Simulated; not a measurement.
The starting structures come from a database of crystals and need not be the phases stable at ambient conditions.

Tunnelling through a barrier is set by its complex band structure: the current falls as exp(−2κd) with the smallest κ.

Here is the system:

```yaml
crystal:
  lattice:
    - [7.85709, 0.00000, 0.00000]
    - [-3.92854, 6.80444, 0.00000]
    - [3.92854, 2.26815, 6.41528]
  atoms:
    - { symbol: Sb, position: [0.73382, 0.63309, 0.63309] }
    - { symbol: Sb, position: [0.23382, 0.11691, 0.11691] }
    - { symbol: Sb, position: [0.73382, 0.10073, 0.63309] }
    - { symbol: Sb, position: [0.23382, 0.11691, 0.64927] }
    - { symbol: Sb, position: [0.26618, 0.63309, 0.10073] }
    - { symbol: Sb, position: [0.76618, 0.64927, 0.11691] }
    - { symbol: Sb, position: [0.26618, 0.63309, 0.63309] }
    - { symbol: Sb, position: [0.76618, 0.11691, 0.11691] }
    - { symbol: O, position: [0.38153, 0.19077, 0.80923] }
    - { symbol: O, position: [0.88153, 0.94077, 0.55923] }
    - { symbol: O, position: [0.61847, 0.80923, 0.19077] }
    - { symbol: O, position: [0.11847, 0.55923, 0.94077] }
    - { symbol: O, position: [0.00000, 0.19077, 0.80923] }
    - { symbol: O, position: [0.50000, 0.94077, 0.55923] }
    - { symbol: O, position: [0.00000, 0.80923, 0.19077] }
    - { symbol: O, position: [0.50000, 0.55923, 0.94077] }
    - { symbol: O, position: [0.00000, 0.80923, 0.80923] }
    - { symbol: O, position: [0.50000, 0.55923, 0.55923] }
    - { symbol: O, position: [0.00000, 0.19077, 0.19077] }
    - { symbol: O, position: [0.50000, 0.94077, 0.94077] }
```

Space group of this cell: Fd-3m. The cell was relaxed by PBE-D3(BJ); by r2SCAN its mean pressure is -2.3 GPa.

Transport runs along the normal of the first two printed cell vectors, the (111) plane of the conventional cell.

No gap correction and no spin-orbit coupling; mid-gap values are interpolated between computed energies.

Give the band gap and the smallest decay constant κ at mid-gap that r2SCAN run with an electronic-structure code yields.

Gap 3.39 eV on a 6×6×6 mesh; κ = 0.361 1/Å. Which in-plane wavevector decays slowest is nearly a tie: at the nearest computed energy, κ is 0.359 1/Å at (0.500, 0.000) of the in-plane reciprocal vectors, 0.361 1/Å at (0.333, 0.000) and 0.362 1/Å at the zone centre, and at the next energy up (0.333, 0.000) is the slowest.
